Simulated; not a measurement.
Consider a (10-10) superlattice of 1 layers of SiC and 9 of GaN (both in the wurtzite type), in-plane lattice that of GaN; the cell holds Si2C2Ga18N18 (SiC held in this type, which need not be the stable form).

Computed with PBE (plane waves to 420 eV, PAW). No spin–orbit coupling; PBE gaps are too small against experiment. Its k-point mesh 7×5×1, Fermi–Dirac width 0.01 eV.

### Question
Predict its period and gap.

### Answer
| Item | Value |
|---|---|
| period | 27.69 Å |
| in-plane lattice vector | 3.218 Å |
| strain of bulk SiC held on this lattice, in plane and along the normal | +4.08 and +3.34 %, then -1.06 % |
| PBE gap of the superlattice over the mesh and listed points off it | 1.60 eV |
